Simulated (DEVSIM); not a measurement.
Device: Si/Ge p-n heterojunction, at 400 K.

| layer (left to right) | material | thickness (μm) | Nd (cm⁻³) | Na (cm⁻³) | τn (s) | τp (s) |
|---|---|---|---|---|---|---|
| 1 | Si | 0.390 | - | 2.4e16 | 1.1e-6 | 1.1e-6 |
| 2 | Ge | 0.390 | 1.5e18 | - | 1.1e-6 | 1.1e-6 |

Left contact: ohmic. Right contact: ohmic. Voltage is applied to the left contact. Recombination: SRH at mid-gap. Mobility is μmin + (μ − μmin)/(1 + (N/Nref)^α).

Constants are typed, rounded textbook-type inputs, not results; the design itself was drawn at random and stands for no fabricated device. Values at 300 K; Nc and Nv go as T^1.5, mobilities as T to minus their exponent, the gap by Varshni's rule with the affinity fixed.

```tsv
parameter	Si	Ge
gap (eV)	1.124	0.664
affinity (eV)	4.05	4
permittivity	11.7	16
Nc (cm⁻³)	2.86e19	1.04e19
Nv (cm⁻³)	3.1e19	6e18
μn (cm²/Vs)	1417	3900
μp (cm²/Vs)	470	1900
μn,min	52	150
μp,min	45	100
Nref,n	9.7e16	2.6e17
Nref,p	2.2e17	4e17
αn	0.68	0.56
αp	0.72	0.6
T exponent of μn	2.3	1.66
T exponent of μp	2.2	2.33
Varshni α (eV/K)	0.000473	0.000477
Varshni β (K)	636	235
```

Simulated with DEVSIM: 1D drift-diffusion, Boltzmann statistics, complete ionisation; no tunnelling, impact ionisation, image-force lowering or self-heating. Band offsets follow the typed affinities; no thermionic-emission limit at abrupt steps, no polarisation charge.

The doping Na of layer 1 was swept, all else fixed.

```json
[
 {"doping Na of layer 1 (cm^-3)": "7.2e14", "dark forward voltage at 100 A/cm² (V)": "0.314", "potential step across the device at zero bias (V)": "0.682", "dark forward voltage at 1 A/cm² (V)": "0.114", "largest field in the device at zero bias (V/cm)": "150000"},
 {"doping Na of layer 1 (cm^-3)": "2.4e15", "dark forward voltage at 100 A/cm² (V)": "0.365", "potential step across the device at zero bias (V)": "0.724", "dark forward voltage at 1 A/cm² (V)": "0.169", "largest field in the device at zero bias (V/cm)": "160000"},
 {"doping Na of layer 1 (cm^-3)": "7.2e15", "dark forward voltage at 100 A/cm² (V)": "0.412", "potential step across the device at zero bias (V)": "0.762", "dark forward voltage at 1 A/cm² (V)": "0.236", "largest field in the device at zero bias (V/cm)": "160000"},
 {"doping Na of layer 1 (cm^-3)": "2.4e16", "dark forward voltage at 100 A/cm² (V)": "0.457", "potential step across the device at zero bias (V)": "0.803", "dark forward voltage at 1 A/cm² (V)": "0.292", "largest field in the device at zero bias (V/cm)": "160000"},
 {"doping Na of layer 1 (cm^-3)": "7.2e16", "dark forward voltage at 100 A/cm² (V)": "0.483", "potential step across the device at zero bias (V)": "0.841", "dark forward voltage at 1 A/cm² (V)": "0.318", "largest field in the device at zero bias (V/cm)": "180000"},
 {"doping Na of layer 1 (cm^-3)": "2.4e17", "dark forward voltage at 100 A/cm² (V)": "0.481", "potential step across the device at zero bias (V)": "0.882", "dark forward voltage at 1 A/cm² (V)": "0.303", "largest field in the device at zero bias (V/cm)": "240000"},
 {"doping Na of layer 1 (cm^-3)": "7.2e17", "dark forward voltage at 100 A/cm² (V)": "0.416", "potential step across the device at zero bias (V)": "0.920", "dark forward voltage at 1 A/cm² (V)": "0.193", "largest field in the device at zero bias (V/cm)": "370000"}
]
```

From the first row to the last the dark forward voltage at 100 A/cm² goes from 0.314 to 0.416. From the first row to the last the potential step across the device at zero bias goes from 0.682 to 0.920.
